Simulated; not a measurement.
**Defect calculation: Sc on the Li site (Sc_Li) in ferroelectric LiNbO3**

The numbers are results of PBE, PAW (plane waves to 420 eV), not measurements. A supercell of 120 sites (2×2×1 repeats of a cell of 30 atoms) was used; the energies come from a 2×2×2 Γ-centred sampling of its zone. Site at the start: the Li site. Energies of charged states are corrected for periodic images (point charge plus alignment at distant sites). Dielectric constants: PBE linear response of the host. Host gap at this level: 3.53 eV. Finite-size and sampling errors can reach tenths of an eV here. Levels are measured in PBE's own, too narrow, gap. Spin–orbit coupling is left out. Each state is the lowest found from its start.

Charges with a result: +2, +1, 0. Others weren't obtained, and one of them could lie lower, also by skipping a charge.

| charge | moment (μB) | point group | largest move off a lattice site (Å) | image correction with alignment (eV) |
|---|---|---|---|---|
| +2 | not spin-polarised | C3 | 0.12 | 0.48 |
| +1 | 1.0 | C1 | 0.15 | 0.21 |
| 0† | not spin-polarised | – | 0.18 | 0.00 |

† Not settled in this cell, so no level is given: charge 0: carriers not clearly localised.

Point groups are those of the whole cell at tolerances of 0.03 and 0.1 Å ("near" where only the looser one holds); none is given for unsettled states.

Transition levels above the valence-band maximum: ε(+2/+1) = 3.29 eV. With a charge missing or unsettled, these needn't be thermodynamic levels.

Flagged in the runs: a host whose relaxation on this sampling wasn't shown to rest, a strain field that reaches the edge of the cell.

All states together cost around 6 core-hours (rough).
